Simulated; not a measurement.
Carrier properties of HgI2 (P4_2/nmc)

Consider the following.

```
CELL_PARAMETERS angstrom
      4.32933     0.00000     0.00000
      0.00000     4.32933     0.00000
      0.00000     0.00000    11.76093
ATOMIC_POSITIONS crystal
  Hg 0.00000 0.00000 0.50000
  Hg 0.50000 0.50000 0.00000
  I  0.50000 0.00000 0.14909
  I  0.50000 0.00000 0.64909
  I  0.00000 0.50000 0.35091
  I  0.00000 0.50000 0.85091
```

Computed with PBEsol+D3BJ with spin-orbit coupling, rigid bands (plane waves, PAW). Cell: cell and atoms relaxed with PBEsol+d3bj.

```
Item                                                                                                                                                                 Value
---------------------------------------------------------------------------------------------------------------------------------------  ---------------------------------
band gap                                                                                                                                                           0.65 eV
electron conductivity mass (300 K, dilute)                                                                                               0.131 (x), 0.131 (y), 0.23 (z) mₑ
hole conductivity mass (300 K, dilute)                                                                                                     0.27 (x), 0.27 (y), 0.78 (z) mₑ
effective density of states N_c (300 K)                                                                                                                        1.4e18 cm⁻³
effective density of states N_v (300 K)                                                                                                                        4.7e18 cm⁻³
density-of-states mass, electrons                                                                                                                                 0.149 mₑ
density-of-states mass, holes                                                                                                                                      0.33 mₑ
Seebeck coefficient, n-type 1e19 cm⁻³, 300 K                                                                                                                      -94 μV/K
best n-type power factor at 300 K for τ = 10 fs (best axis; densities from 1e16 to 1e21 cm⁻³ tried, whether or not they can be reached)        3.3 μW/(cm·K²) at 3e20 cm⁻³
Seebeck coefficient, p-type 1e19 cm⁻³, 300 K                                                                                                                      170 μV/K
```

Rigid bands; masses and Seebeck coefficients take one relaxation time τ for all states and one kind of carrier; polarons and phonon drag are left out. Geometry: cell and atoms relaxed with PBEsol+D3(BJ).

Formula and space group known from diffraction (Crystallography Open Database), not checked to be the room-temperature form: HgI2 (P4_2/nmc). PBEsol with a dispersion correction tends to overbind, so the cell can be several per cent short, in bad cases over ten, which usually narrows a gap: HgI2 (P4_2/nmc).
